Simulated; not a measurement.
The reference is TiAl (space group P4/mmm, No. 123; a = 2.824 Å, c = 4.075 Å; relaxed with 0.1 eV smearing). Axes: x, y, z lie along a, b, c of the conventional cell.

Computed with PBE (PAW, no spin-orbit coupling).

For the base:

```
Property                        Result
-----------------------------  -------
Shortest interatomic distance  2.824 Å
```

Now apply this change: tensor shear ε_xz = +2.00 % (engineering shear γ = 0.0400), atoms relaxed at fixed cell.

Question: What happens to the shortest interatomic distance, stress and energy relative to the base?

Answer: The shortest interatomic distance drops by 0.011 Å (2.824 Å → 2.813 Å); the stress (xx, yy, zz, yz, xz, xy; compression positive) comes out as (0.2, 0.2, 0.3, 0.0, -4.4, 0.0) GPa; the energy goes up by 9.0 meV/atom.

The cells carry an imposed strain or load. Whether these cells are dynamically stable was not tested. All final runs are without spin polarisation.
